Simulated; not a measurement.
Symmetric slabs, relaxed from ideal cuts in 1x1 cells, of oxides: surface energy (J/m²) by functional, in the program (plane waves, PAW). All structures are PBE's; the other columns are single points with references at the same level. No spin-orbit coupling, Hubbard U or dispersion. HSE06 ran on coarser k-meshes, which may carry part of its shift. A star marks a polymorph or high-symmetry phase that is not the 0 K ground state.

| system | PBE | LDA | PBEsol | RPBE | r2SCAN | HSE06 |
|---|---|---|---|---|---|---|
| rutile GeO2 (101) (cut with 2 O on top), ideal cut with outer spacing 0.75 Å | 1.26 | 1.80 | 1.53 | 0.99 | 1.64 | 1.45 |
| rutile GeO2 (001) (cut with Ge + 2 O on top), ideal cut with outer spacing 1.45 Å | 1.94 | 2.60 | 2.28 | 1.64 | 2.43 | 2.32 |
| rutile RuO2 (001) (cut with 2 O + Ru on top), ideal cut with outer spacing 1.56 Å | 1.62 | 2.16 | 1.89 | 1.35 | 1.94 | – |
| quartz-type GeO2* (0001) (cut with O on top), ideal cut with outer spacing 0.53 Å | 0.40 | 0.40 | 0.35 | 0.37 | 0.47 | 0.43 |
| rutile RuO2 (101) (cut with 2 O on top), ideal cut with outer spacing 0.78 Å | 1.22 | 1.73 | 1.47 | 0.96 | 1.53 | – |
| rutile GeO2 (110) (cut with O on top), ideal cut with outer spacing 1.22 Å | 0.77 | 1.24 | 1.00 | 0.54 | 1.14 | 1.03 |
| quartz-type GeO2* (10-10) (cut with O on top), ideal cut with outer spacing 0.44 Å | 1.03 | 1.06 | 1.00 | 1.02 | 1.17 | 1.16 |
| quartz-type GeO2* (10-11) (cut with O on top), ideal cut with outer spacing 0.45 Å | 0.64 | 0.73 | 0.64 | 0.58 | 0.78 | 0.72 |
| rutile RuO2 (110) (cut with O on top), ideal cut with outer spacing 1.24 Å | 1.08 | 1.53 | 1.29 | 0.86 | 1.38 | – |
| rutile GeO2 (100) (cut with O on top), ideal cut with outer spacing 0.87 Å | 0.77 | 1.34 | 1.05 | 0.49 | 1.19 | 1.05 |

The rows are a random draw from the class, without slabs that broke up, higher cuts of a face and adsorbates that left their site. Mean shift from PBE over these rows: LDA 0.39 J/m² (from 0.00 to 0.66, 10 rows); PBEsol 0.18 J/m² (from -0.05 to 0.34, 10 rows); RPBE -0.19 J/m² (from -0.30 to -0.02, 10 rows); r2SCAN 0.29 J/m² (from 0.07 to 0.49, 10 rows); HSE06 0.19 J/m² (from 0.03 to 0.38, 7 rows).

The program is an electronic-structure code.
